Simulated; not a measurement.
Terminations of the (0001) surface of wurtzite GaN (Ga plane on top), measured from the surface '2x2 with 3 H on 4 top atoms'. Atoms come from or go to: Ga: alpha gallium, H: ½ H2(g), In: tetragonal indium, Mg: hcp Mg, N: ½ N2(g), O: ½ O2(g), Si: silicon. ΔE is the energy of forming the row's surface from that one (negative: more stable at these reservoirs); the vacuum level's shift is aligned on the shared bottom. No zero-point or thermal terms. These are constructed structures in small cells; real faces may alloy, dewet or reconstruct in larger ones, and not all known structures of the face are among them. Slabs of about 14 Å, Fermi-Dirac smearing of 0.025 eV. Bottom of the slabs: H caps. Relaxed from the named starts with such symmetry as they have, on meshes of like density; energies extrapolated to zero smearing; spin only where a row says so; no spin-orbit coupling, no U. Brackets mark spin-polarised runs, whose order is one that fits the cell. Where a second, spin-polarised start was run, the lower counts. A dash marks a value that is undefined for that row (no clear gap, or no work function of a gapped slab) or was not read reliably on its mesh.

Computed with PBE (plane waves to 420 eV, PAW).

| surface | atoms added per 1x1 | ΔE per 1x1 (eV) | slab gap (eV) | shift of the vacuum level (eV) | work function (eV) |
|---|---|---|---|---|---|
| 2x2 O adatom at T4 (1 N–O bonds broke) [spin start, no net moment] | -0.75 H, +0.25 O | 0.09 | – | -0.95 | – |
| 2x2 N adatom at H3 | -0.75 H, +0.25 N | 0.67 | – | 0.07 | – |
| 2x2 with 2 H on 4 top atoms [spin, 0.9 μB a cell] | -0.25 H | 0.28 | – | -0.37 | 4.60 |
| 2x2 Ga adatom at T1 [spin start, no net moment] | +0.25 Ga, -0.75 H | 0.91 | 0.28 | -0.60 | – |
| 2x2 with 1 H on 4 top atoms [spin start, no net moment] | -0.5 H | ? | 0.30 | -0.56 | – |
| 2x2 Si adatom at H3 [spin, 1.0 μB a cell] | -0.75 H, +0.25 Si | 0.66 | 0.26 | -0.43 | – |
| H on every top atom [spin start, no net moment] | +0.25 H | ? | – | 0.64 | 7.41 |
| 2x2 with 3 H on 4 top atoms | none | 0.00 | 1.90 | 0.00 | – |
| 2x2 Ga vacancy | -0.25 Ga, -0.75 H | ? | 0.53 | -1.88 | – |
| 2x2 with 3 NH2 on 4 top atoms | +0.75 H, +0.75 N | -0.72 | 0.86 | -0.42 | – |
| 2x2 In adatom at H3 | -0.75 H, +0.25 In | ? | – | -1.47 | – |
| 2x2 Mg adatom at H3 [spin, 1.0 μB a cell] | -0.75 H, +0.25 Mg | 0.73 | – | -2.07 | – |

Some entries are withheld; supply them.


- 2x2 with 1 H on 4 top atoms [spin start, no net moment], ΔE per 1x1 (eV): 0.57
- H on every top atom [spin start, no net moment], ΔE per 1x1 (eV): 0.34
- 2x2 Ga vacancy, ΔE per 1x1 (eV): 0.93
- 2x2 In adatom at H3, ΔE per 1x1 (eV): 0.63
